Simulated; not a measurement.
# Worked sum: energy to part H4C (P1) into free CH4 molecules, per molecule

Subject: the energy to part H4C (P1) into free CH4 molecules, per molecule. Reaction: H4C (P1) → CH4 (gas).

H4C (P1), 20 atoms in the cell; this is a structure built by hand that this text hasn't matched to a measured one. Conventional cell: a = 5.7614 Å, b = 5.7984 Å, c = 5.8287 Å, α = 89.92°, β = 89.96°, γ = 89.87°.

An isolated CH4 molecule (singlet) in a box of 12 × 12 × 13 Å.

The program with PAW potentials; structures come from PBE+D3(BJ) relaxations, nuclei static, no net charge. The program runs with its default PAW set. Other levels take these structures, unless marked own geometry. The lattices are those relaxed with PBE+D3(BJ), so at other levels the solids can be strained, which adds to the spread. Larger cells are relaxed from a start prepared with the learned potential CHGNet, on a coarser mesh till forces fall under 0.03 eV/Å, which some starts already meet.

Total energies of the cells in eV, at zero smearing width. They compare only within one column; the weights balance every element.

```json
[
 {"cell": "H4C (P1)", "atoms": "20", "weight": "−1", "r2SCAN+D4": "-1267.26841", "r2SCAN+D4 (own geometry)": "-1267.29748"},
 {"cell": "CH4 (gas)", "atoms": "5", "weight": "+4", "r2SCAN+D4": "-316.69720", "r2SCAN+D4 (own geometry)": "-316.70160"}
]
```

r2SCAN+D4: − (-1267.26841) + 4 × (-316.69720) = 0.480 eV; dividing by 4 gives 0.12 eV.

r2SCAN+D4 (own geometry): − (-1267.29748) + 4 × (-316.70160) = 0.491 eV; dividing by 4 gives 0.12 eV.

What follows from the r2SCAN+D4 value: Per mole of the reaction as written, 0.120 eV × 96.485 = 11.6 kJ.
